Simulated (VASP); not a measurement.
## Ba: stress against strain

Ba (bcc, Im-3m, 63.493 Å³/atom and stress up to 0.02 GPa in the relaxed cell, cube axes along x, y and z) under an equal strain ε along x and y, with z held. PBE in VASP (plane waves, PAW), 480 eV, 12×12×12 Γ-centred mesh, Methfessel-Paxton smearing 0.10 eV. Stress is positive for a compressed cell.

Here s stands for strain and y for stress xx.

```
strain (%)  stress xx (GPa)
----------  ---------------
-3.00                     ?
-1.50                  0.32
-1.00                  0.22
-0.50                  0.12
0.00                   0.02
0.50                  -0.07
1.00                  -0.16
1.50                  -0.25
```

The 7 complete rows are fitted with a straight line, y against s. Means: s 0, y 0.029. About the means, the sum of products is -1.3300 and the sum of squares of s is 7.0000; the slope is their ratio. Least squares gives y = 0.029 - 0.1900·s. Residuals (row less fit): 0.006, 0.001, -0.004, -0.009, -0.004, 0.001, 0.006; standard error 0.006 (degrees of freedom: 5). The slope gives the elastic constants C11 + C12 = about 19 GPa.

Task: Estimate the missing y (s = -3.00); what did the run itself give?

Result: y = 0.029 - 0.1900 × (-3.0) = 0.599 GPa. The calculation gives 0.64 GPa, 0.041 GPa above the prediction (4.6 % of the range of y in the table). The row lies outside the fitted rows, so this is an extrapolation. From the scatter of the fitted rows alone, a prediction at this place has a standard error of 0.010 GPa, so the miss is 4.1 times that.

A polynomial of degree 2 through the 12 other runs of the series gives 0.64 there, so most of the miss is curvature that the fit leaves out. In a metal these values are sensitive to mesh and smearing; energies are taken to zero smearing, stresses follow the free energy. Rows are the converged runs of the series near zero and its far end, less any whose ions stayed unrelaxed beside relaxed ones; series whose fitted rows scatter by over a few per cent of the range, as at a crossing or softening among them, aren't shown in this form. Most that stay on the fit to the last digits aren't either.
